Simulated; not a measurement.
# KTaO3 under a change: biaxial strain +2.00 %, plane normal [111], relaxed out of plane

The parent structure is KTaO3 in the cubic perovskite structure (space group Pm-3m, No. 221; a = 4.0244 Å). Axes: x, y, z lie along the cube axes.

Modification: tensile biaxial strain of 2.00 % in the plane normal to [111], as in epitaxy on a mismatched substrate; the out-of-plane cell vector and the atoms relax.

The values are results of plane-wave PAW DFT at the PBE level (unnamed code 420 eV), spin-orbit coupling left out, not measurements. Γ-centred 8×8×8 mesh, Fermi–Dirac width 0.05 eV.

The volume per atom increases by 0.328 Å³, from 13.04 Å³ to 13.36 Å³ and the space group goes from Pm-3m (No. 221) to R-3m (No. 166). The shortest interatomic distance grows by 0.017 Å (2.012 Å → 2.029 Å) and the energy rises by 11 meV/atom. The pressure (mean of the normal stresses, compression positive) decreases by 44.42 kbar to -44.4 kbar and the band gap falls by 0.156 eV, from 2.16 eV to 2.01 eV. The gap character comes out as indirect, T → Γ and the electron mass comes out as 0.49 mₑ out of plane, 0.38 mₑ in plane (at Γ). The hole mass amounts to 2.4 mₑ out of plane, 1.3 mₑ in plane (at R) and the out-of-plane strain comes out as -1.46 %. The ratio −ε⊥/ε∥ comes out as 0.73 and the mean in-plane stress (compression positive) amounts to -6.7 GPa.

Final structure (turned so that z lies along the plane normal):

```yaml
crystal:
  lattice:
    - [5.80513, 0.00000, 0.00000]
    - [2.90257, 5.02739, 0.00000]
    - [2.90257, -1.67580, 2.28949]
  atoms:
    - { symbol: K, position: [0.00000, 0.00000, 0.00000] }
    - { symbol: Ta, position: [0.00000, 0.50000, 0.50000] }
    - { symbol: O, position: [0.50000, 0.00000, 0.00000] }
    - { symbol: O, position: [0.00000, 0.50000, 0.00000] }
    - { symbol: O, position: [0.50000, 0.50000, 0.00000] }
```

Cost of the whole job for the changed cell (relaxation, final SCF and bands): very roughly 40 core-seconds.

With Ta present, leaving out spin-orbit coupling can change the band edges. Masses are band curvatures over ±0.01 Å⁻¹ around the edge. No phonon test of stability was made. Labels are those of the standard path for the cell's own space group.
